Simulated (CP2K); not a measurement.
## A short convergence ladder for ZnSe (R3m, 2 atoms in the cell)

```
CELL_PARAMETERS angstrom
      3.98925     0.00000     0.00000
      1.99462     3.45479     0.00000
      1.99462     1.15160     3.25721
ATOMIC_POSITIONS crystal
  Zn 0.00512 0.00512 0.00512
  Se 0.25000 0.25000 0.25000
```

Base method: LDA (Pade form), GPW, DZVP-MOLOPT-SR-GTH basis, GTH-PADE potentials (GTH_POTENTIALS) (CP2K 2026.2).

Base settings: CUTOFF = 600 Ry; REL_CUTOFF = 50 Ry; SMEAR/METHOD = FERMI_DIRAC; ELECTRONIC_TEMPERATURE = 116.05 K; KPOINTS/SCHEME = MONKHORST-PACK 3 3 3; XC_FUNCTIONAL = PADE; Zn/BASIS_SET = DZVP-MOLOPT-SR-GTH-q12; Zn/POTENTIAL = GTH-PADE-q12; Se/BASIS_SET = DZVP-MOLOPT-SR-GTH-q6; Se/POTENTIAL = GTH-PADE-q6.

**The width of Fermi-Dirac smearing**

The mesh stays at the base's, so the ladder's end is converged at best in this setting alone.

Only quantities that move along the ladder and can be compared are tabulated; the gap is left out on so coarse a mesh.

```tsv
ELECTRONIC_TEMPERATURE	free energy less the last step's (meV/atom)	pressure (GPa)	largest difference of a force vector from the last step's (eV/Å)
11604.5 K	-347.39	2.90	0.036
5802.26 K	-40.38	0.51	0.009
2320.9 K	-2.00	-0.29	0.001
1160.45 K	-0.08	-0.42	0.000
232.09 K	0.00	-0.44	0.000
```

Widest ELECTRONIC_TEMPERATURE that holds the forces within 0.005 eV/Å of the last step, with all finer ones: 2320.9 K; the step before is off by 0.009 eV/Å.

Widest ELECTRONIC_TEMPERATURE that holds the pressure within 0.05 GPa of the last step, with all finer ones: 1160.45 K; the step before is off by 0.15 GPa.

Widest ELECTRONIC_TEMPERATURE that holds the free energy within 5 meV/atom of the last step, with all finer ones: 2320.9 K; the step before is off by 40 meV/atom.

On the base run: the starting cell has typed, rounded lattice constants, without a prior relaxation at this level. Its lattice was rescaled by up to half a per cent. One atom was moved a little off its site on purpose. Values carry the incompleteness of an atom-centred basis.
